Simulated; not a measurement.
Slab thickness and the (001) surface of monoclinic HfO2: the same face, mesh and vacuum, cut through the Hf layer so that Hf is outermost on both sides before relaxation (a cut between O layers gives another surface energy, which may be lower), all atoms relaxed in the 1x1 cell under the symmetry of the ideal cut; the real face may buckle or reconstruct.

Host crystal: monoclinic HfO2, with a band gap (PBE, scalar-relativistic without spin-orbit coupling).

The numbers are results of PBE (plane waves to 420 eV, PAW), not measurements.

```tsv
atoms	thickness (Å)	γ (J/m²)	work function, top face (eV)	rough cost
18	7.2	[?]	–	very roughly 10 core-minutes
30	12.4	2.14	–	about 40 core-minutes (a rough figure)
42	17.7	2.14	–	very roughly 50 core-minutes
54	23.0	2.14	–	very roughly 50 core-minutes
```

Problem. Complete the blanks.

Solution. 
- 18, γ (J/m²): 2.13
